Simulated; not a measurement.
System: antifluorite Li₂Te. Method: B3LYP (VWN-RPA form) (PAW).

The input as run:

Input:
```yaml
crystal:
  lattice:
    - [0.0, 3.2584, 3.2584]
    - [3.2584, 0.0, 3.2584]
    - [3.2584, 3.2584, 0.0]
  atoms:
    - { symbol: Li, position: [0.25, 0.25, 0.25] }
    - { symbol: Li, position: [0.75, 0.75, 0.75] }
    - { symbol: Te, position: [0.0, 0.0, 0.0] }
basis:
  ecutwfc: 460
  ecutrho_ratio: 4
  xc_grid: 2
kpoints:
  mp_grid: { grid: [8, 8, 8] }
hamiltonian:
  xc: b3lyp
  dispersion: none
  pseudopotentials: { kind: paw }
scf:
  occupations: { method: fermi_dirac, width: 0.01 }
  convergence: { dr2_threshold: 0.0000000003 }
output:
  forces: true
  stress: true
  eigenvalues: true
```

Q: How many irreducible k-points, plane waves at Γ does the program set up, and what pressure does the run end with?

A: 29 irreducible k-points, 1471 plane waves at Γ; P = 0.46 GPa, so the cell is compressed on average and its volume would grow at this level.

Output (set-up and result lines):

```
WARN output.stress: scf.exx.energy_threshold = 1e-6 eV is looser than the 3e-8 eV advised for a stress under a hybrid functional (1e-8 eV for each atom of the …
Crystal: 3 atoms, lattice volume = 69.190 Å³
Basis set: ecut = 460 eV, 1471 PW (Γ), exchange–correlation on 72×72×72 points (8 copies of the dense FFT grid, shifted against one another)
Bands: 15, of which v1, the nominal top of the filled ones, is band 11 counted from 1 (10 counted from 0)
Symmetry: 48 space group operations
Space group: Fm-3m (ITA 225), of the structure as read, at distance tolerance 4.1e-5 Å
k-points: 29 of 512
Functional: x = 0.1 slater + 0.9 b88, c = 0.19 vwn_rpa + 0.81 lyp, warm-up for x = 0.08 slater + 0.72 b88 + 0.2 exact, c = 0.19 vwn_rpa + 0.81 lyp
SCF iter   1: F=—  HF=-7405.522142 eV  |F-HF|=—  |Δ(HF+E_count)|=         —  Δρ=3.45e-3  dr2=1.33e-2
SCF iter   2: F=-7405.517341 eV  HF=-7405.517651 eV  |F-HF|=3.10e-4  |Δ(HF+E_count)|=   4.49e-3  Δρ=9.93e-4  dr2=3.04e-4
Crystal: 3 atoms, lattice volume = 69.190 Å³
Initial density: handed on by an earlier stage of this run
Functional: x = 0.08 slater + 0.72 b88 + 0.2 exact, c = 0.19 vwn_rpa + 0.81 lyp
  ...
Crystal: 3 atoms, lattice volume = 69.190 Å³
SCF iter   5: F=—  HF=-7409.281826 eV  |F-HF|=—  |Δ(HF+E_count)|=   1.76e-8  Δρ=7.49e-7  dr2=1.08e-9
SCF iter   6: F=-7409.281826 eV  HF=-7409.281826 eV  |F-HF|=1.00e-11  |Δ(HF+E_count)|=  3.84e-10  Δρ=8.48e-8  dr2=1.00e-10
SCF 3 converged in 6 iterations: F = -7409.281826 eV  dr2 = 1.00e-10
Free energy (F): -7409.281826 eV
Internal energy: -7409.281826 eV  (E = F + TS)
E sigma→0 (E₀):  -7409.281826 eV
Fermi energy:    5.157642 eV
--- Forces (eV/Å), atoms counted from 1 ---
  atom   1  Li    -0.00000000     0.00000000    -0.00000000
  atom   2  Li     0.00000000     0.00000000     0.00000000
  atom   3  Te    -0.00000000     0.00000000     0.00000000
--- Stress (GPa, compression-positive) ---
        0.463062      -0.000000       0.000000
       -0.000000       0.463062      -0.000000
       -0.000000      -0.000000       0.463062
  P = ⅓ Tr σ = 0.4631 GPa (4.631 kbar)
```

The PAW data were made under PBE.

Note: cell and atoms aren't relaxed at this level (pressure 0.5 GPa).
